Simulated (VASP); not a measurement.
## PbS: energy against volume

PbS (rock salt, Fm-3m, 26.627 Å³/atom and stress up to 0.05 GPa in the relaxed cell, cube axes along x, y and z) under an equal strain ε along all three axes. r2SCAN in VASP (plane waves, PAW), 480 eV, 10×10×10 Γ-centred mesh, Gaussian smearing 0.05 eV; ions are relaxed, or left where forces stay under 0.02 eV/Å, within the symmetry of each cell.

Here V stands for volume and E for E less E0.

| volume (Å³/atom) | E less E0 (meV/atom) | pressure (GPa) |
|---|---|---|
| 24.3019 | ? | ? |
| 25.0613 | 19.75 | 4.08 |
| 25.4469 | 11.15 | 2.97 |
| 25.8364 | 5.07 | 1.93 |
| 26.2298 | 1.39 | 0.96 |
| 26.6272 | 0.00 | 0.05 |
| 27.0286 | 0.79 | -0.79 |
| 27.4341 | 3.66 | -1.58 |
| 27.8435 | 8.50 | -2.31 |
| 28.2570 | 15.22 | -2.99 |

Taking the third-order Birch-Murnaghan form, a cubic in V^(-2/3) for E over the 9 complete rows: With u = V^(-2/3) - 0.1122, the rows have u = 0.0045699, 0.0033873, 0.0022226, 0.0010757, -0.0000542, -0.0011673, -0.0022641, -0.0033444, -0.0044090. Least squares gives E = 0.018 + 345.3·u + 864798·u² + 995040·u³. Residuals (row less fit): -0.001, 0.001, 0.002, -0.001, -0.002, -0.002, 0.002, 0.001, -0.001; standard error 0.002 (degrees of freedom: 5). Its minimum lies at u = -0.0001997, so V0 = (0.1120003)^(-3/2) = 26.68. There d²E/du² = 1728000 and d³E/du³ = 5970000, so B0 = (4/9) × 26.68^(-7/3) × 1728000 × 0.160218 = 57.9 GPa (the last factor turns the table's units into GPa), and B0' = 4 + (2/3) × 0.1120003 × (5970000)/1728000 = 4.3. The departure of B0' from 4 rests on the cubic coefficient.

What does the fit predict for E at V = 24.3019, and how far is the calculated value from it?

u = 0.0069900, so E = 0.018 + 345.3 × 0.0069900 + 864798 × 0.0069900² + 995040 × 0.0069900³ = 45.026 meV/atom. The calculation gives 45.01 meV/atom, 0.016 meV/atom below the prediction (0.0 % of the range of E in the table). The row lies outside the fitted rows, so this is an extrapolation. The scatter of the fitted rows lies at the last printed digit.

Spin-orbit coupling is left out, which can shift these values for the heavy elements here. Other structures, which can take over under pressure, weren't tried. The same form fitted to the pressure column gives B0' = 4.3; series where the two differ by over 0.4 aren't shown. Rows are the converged runs of the series near zero and its far end, less any whose ions stayed unrelaxed beside relaxed ones; series whose fitted rows scatter by over a few per cent of the range, as at a crossing or softening among them, aren't shown in this form.
